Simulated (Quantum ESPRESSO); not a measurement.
Quantum ESPRESSO run on Ti5Nb5Ge6 (Amm2, 16 atoms in the cell): self-consistent single point

Method of the run: PBEsol, GBRV 1.5 ultrasoft (PBESOL) pseudopotentials (plane waves; Quantum ESPRESSO 7.5).

This input was run:

```fortran
&control
  calculation = 'scf',
  outdir = './out',
  pseudo_dir = './',
  tprnfor = .true.,
  tstress = .true.,
/
&system
  ibrav = 0,
  nat = 16,
  ntyp = 3,
  ecutwfc = 50,
  ecutrho = 400,
  occupations = 'smearing',
  smearing = 'marzari-vanderbilt',
  degauss = 0.0099958,
/
&electrons
  conv_thr = 1.0d-9,
  mixing_beta = 0.7,
/
ATOMIC_SPECIES
Ti    47.8670  ti_pbesol_v1.4.uspp.F.UPF
Nb    92.9064  nb_pbesol_v1.uspp.F.UPF
Ge    72.6300  ge_pbesol_v1.4.uspp.F.UPF
CELL_PARAMETERS angstrom
   5.2769760000     0.0000000000     0.0000000000
   0.0000000000     6.5553220000     3.7898680000
   0.0000000000    -6.5553220000     3.7898680000
ATOMIC_POSITIONS angstrom
Ti    2.6384880000    4.8728330555    4.7601500054
Ti    2.6384880000   -4.8728330555    4.7601500054
Ti    0.0000000000    0.0000000000    1.9448086629
Ti    0.0000000000   -4.8850259544    2.8264835544
Ti    0.0000000000    4.8850259544    2.8264835544
Nb    3.9637477526   -2.1833155453    3.7940368548
Nb    1.3132282474    2.1833155453    3.7940368548
Nb    1.3132282474   -2.1833155453    3.7940368548
Nb    3.9637477526    2.1833155453    3.7940368548
Nb    2.6384880000    0.0000000000    5.6168117681
Ge    2.6384880000    0.0000000000    2.8874246318
Ge    2.6384880000   -4.0115948511    2.3422900187
Ge    2.6384880000    4.0115948511    2.3422900187
Ge    0.0000000000    0.0000000000    4.6697237549
Ge    0.0000000000   -2.5072795586    1.4526564044
Ge    0.0000000000    2.5072795586    1.4526564044
K_POINTS automatic
4 3 3  0 0 0
```

Log, with long lists cut:

```
     Message from routine setup:
     using ibrav=0 with symmetry is DISCOURAGED, use correct ibrav instead
     G-vector sticks info
     --------------------
     sticks:   dense  smooth     PW     G-vecs:    dense   smooth      PW
     Sum        4541    2285    637               239149    84631   12615

     bravais-lattice index     =            0
     lattice parameter (alat)  =       9.9720  a.u.
     unit-cell volume          =    1769.4155 (a.u.)^3
     number of atoms/cell      =           16
     number of atomic types    =            3
     number of electrons       =       209.00
     number of Kohn-Sham states=          126
     kinetic-energy cutoff     =      50.0000  Ry
     charge density cutoff     =     400.0000  Ry
     scf convergence threshold =      1.0E-09
     mixing beta               =       0.7000
     number of iterations used =            8  plain     mixing
     Exchange-correlation= SLA  PW   PSX  PSC
                           (   1   4  10   8   0   0   0)

     crystal axes: (cart. coord. in units of alat)
               a(1) = (   1.000000   0.000000   0.000000 )
               a(2) = (   0.000000   1.242250   0.718189 )
               a(3) = (   0.000000  -1.242250   0.718189 )

     reciprocal axes: (cart. coord. in units 2 pi/alat)
               b(1) = (  1.000000  0.000000 -0.000000 )
               b(2) = ( -0.000000  0.402496  0.696195 )
               b(3) = (  0.000000 -0.402496  0.696195 )

     ./ti_pbesol_v1.4.uspp.F.UPF
     Pseudo is Ultrasoft + core correction, Zval = 12.0
     Using radial grid of  851 points,  6 beta functions with:
     Q(r) pseudized with  6 coefficients,  rinner =    1.000   1.000   1.000
                                                       1.000   1.000

     ./nb_pbesol_v1.uspp.F.UPF
     Pseudo is Ultrasoft + core correction, Zval = 13.0
     Using radial grid of  887 points,  6 beta functions with:
   [... lines left out ...]
                       cart. coord. in units 2pi/alat
        k(    1) = (   0.0000000   0.0000000   0.0000000), wk =   0.0555556
        k(    2) = (   0.0000000  -0.1341652   0.2320651), wk =   0.2222222
        k(    3) = (   0.0000000   0.0000000   0.4641301), wk =   0.1111111
        k(    4) = (   0.0000000   0.2683304  -0.0000000), wk =   0.1111111
        k(    5) = (   0.2500000   0.0000000   0.0000000), wk =   0.1111111
        k(    6) = (   0.2500000  -0.1341652   0.2320651), wk =   0.4444444
        k(    7) = (   0.2500000   0.0000000   0.4641301), wk =   0.2222222
        k(    8) = (   0.2500000   0.2683304  -0.0000000), wk =   0.2222222
        k(    9) = (  -0.5000000   0.0000000   0.0000000), wk =   0.0555556
        k(   10) = (  -0.5000000  -0.1341652   0.2320651), wk =   0.2222222
        k(   11) = (  -0.5000000   0.0000000   0.4641301), wk =   0.1111111
        k(   12) = (  -0.5000000   0.2683304  -0.0000000), wk =   0.1111111

     Dense  grid:   239149 G-vectors     FFT dimensions: (  64,  96,  96)

     Smooth grid:    84631 G-vectors     FFT dimensions: (  45,  72,  72)

     Initial potential from superposition of free atoms

     starting charge     203.9825, renormalised to     209.0000

     negative rho (up, down):  6.007E-03 0.000E+00
     Self-consistent Calculation

     iteration #  1     ecut=    50.00 Ry     beta= 0.70
     Davidson diagonalization with overlap
     ethr =  1.00E-02,  avg # of iterations =  2.1

     total energy              =   -2391.20599316 Ry
     estimated scf accuracy    <      93.33960342 Ry

     iteration #  2     ecut=    50.00 Ry     beta= 0.70
     Davidson diagonalization with overlap
     ethr =  1.00E-02,  avg # of iterations =  8.0

     total energy              =   -2384.79023425 Ry
     estimated scf accuracy    <     840.63216493 Ry

     iteration #  3     ecut=    50.00 Ry     beta= 0.70
     Davidson diagonalization with overlap
     ethr =  1.00E-02,  avg # of iterations =  5.0

     total energy              =   -2467.40181991 Ry
     estimated scf accuracy    <      48.45386043 Ry

   [... 20 blocks of this kind left out ...]

     iteration # 24     ecut=    50.00 Ry     beta= 0.70
     Davidson diagonalization with overlap
     ethr =  2.65E-11,  avg # of iterations =  4.2

     negative rho (up, down):  3.286E-03 0.000E+00

     total energy              =   -2465.23735527 Ry
     estimated scf accuracy    <       0.00000015 Ry

     iteration # 25     ecut=    50.00 Ry     beta= 0.70
     Davidson diagonalization with overlap
     ethr =  2.65E-11,  avg # of iterations =  3.1

     negative rho (up, down):  3.286E-03 0.000E+00
     End of self-consistent calculation

          k = 0.0000 0.0000 0.0000 ( 10537 PWs)   bands (ev):

   -41.3032 -41.2990 -41.2701 -41.2574 -41.2563 -39.3791 -39.1466 -39.1456
   -38.8916 -38.8911 -17.7386 -17.7047 -17.7031 -17.6860 -17.6848 -17.6760
   -17.6573 -17.6529 -17.6449 -17.6231 -17.6134 -17.6046 -17.6045 -17.5742
   -17.5697 -16.1412 -16.1349 -15.6016 -15.5547 -15.4781 -15.3340 -15.3332
   -15.2790 -15.2697 -15.0993 -15.0904 -15.0846 -15.0727 -14.3309 -14.3283
    -8.5457  -8.5417  -8.5415  -8.5375  -8.5349  -8.5340  -8.5315  -8.5260
    -8.5236  -8.5227  -8.5213  -8.5212  -8.5188  -8.5113  -8.5113  -8.5072
    -8.5070  -8.5014  -8.4986  -8.4976  -8.4938  -8.4899  -8.4888  -8.4883
    -8.4859  -8.4838  -8.4820  -8.4809  -8.4761  -8.4735   4.3952   6.1084
     6.1463   6.8426   6.9491   7.5817  10.0756  10.6161  10.8587  10.8929
    11.2222  11.2608  11.5295  12.0641  12.1183  12.2474  12.4427  12.9572
    13.2684  13.3983  13.4444  13.5006  13.6210  13.7384  13.8052  13.8438
    13.9943  14.1769  14.3505  14.4587  14.5059  14.5857  15.3647  15.3894
    15.5915  15.7002  15.9264  15.9573  16.1848  16.2221  16.5008  16.9954
    17.0269  17.0349  17.0483  17.4736  17.4814  17.4923  17.5229  17.5880
    17.5914  17.7711  17.8776  17.8987  18.4813  18.6192

          k = 0.0000-0.1342 0.2321 ( 10576 PWs)   bands (ev):

   -41.3031 -41.2990 -41.2701 -41.2575 -41.2563 -39.3791 -39.1467 -39.1455
   -38.8915 -38.8912 -17.7405 -17.7061 -17.7032 -17.6866 -17.6854 -17.6729
   -17.6551 -17.6525 -17.6475 -17.6249 -17.6155 -17.6032 -17.6025 -17.5741
   -17.5672 -16.1396 -16.1362 -15.5992 -15.5534 -15.4775 -15.3397 -15.3305
   -15.2813 -15.2697 -15.0982 -15.0910 -15.0859 -15.0727 -14.3303 -14.3288
    -8.5456  -8.5423  -8.5385  -8.5367  -8.5346  -8.5340  -8.5321  -8.5261
    -8.5241  -8.5224  -8.5221  -8.5219  -8.5181  -8.5123  -8.5109  -8.5067
    -8.5063  -8.5015  -8.4982  -8.4977  -8.4935  -8.4911  -8.4892  -8.4891
    -8.4860  -8.4837  -8.4819  -8.4813  -8.4755  -8.4743   4.7391   5.6722
     6.0197   6.7091   7.0278   7.5573  10.2354  10.7877  10.8062  11.0906
   [... lines left out ...]
     the Fermi energy is    15.5779 ev
!    total energy              =   -2465.23735527 Ry
   [... lines left out ...]
     atom    5 type  1   force =     0.00000000   -0.00177812   -0.00156636
     atom    6 type  2   force =    -0.00290141    0.00028388    0.00037611
     atom    7 type  2   force =     0.00290141   -0.00028388    0.00037611
     atom    8 type  2   force =     0.00290141    0.00028388    0.00037611
     atom    9 type  2   force =    -0.00290141   -0.00028388    0.00037611
     atom   10 type  2   force =     0.00000000    0.00000000   -0.00286483
     atom   11 type  3   force =     0.00000000    0.00000000   -0.00059505
     atom   12 type  3   force =     0.00000000   -0.00079184   -0.00039138
     atom   13 type  3   force =     0.00000000    0.00079184   -0.00039138
     atom   14 type  3   force =     0.00000000    0.00000000    0.00133373
     atom   15 type  3   force =     0.00000000   -0.00069409    0.00039679
     atom   16 type  3   force =     0.00000000    0.00069409    0.00039679

     Total force =     0.008676     Total SCF correction =     0.000103

     negative rho (up, down):  3.286E-03 0.000E+00
          total   stress  (Ry/bohr**3)                   (kbar)     P=        1.02
  -0.00003799   0.00000000   0.00000000           -5.59        0.00        0.00
   0.00000000   0.00002943   0.00000000            0.00        4.33        0.00
   0.00000000   0.00000000   0.00002929            0.00        0.00        4.31

   JOB DONE.
```

The run converged in 25 iterations.

The starting cell comes from a database of computed structures (which also holds hypothetical and non-ambient phases and stackings), without a prior relaxation at this level. Its lattice was rescaled by a random factor within 2.5 % of one. Spin polarisation is off.

Cost on one core of a shared machine: roughly 20 min.
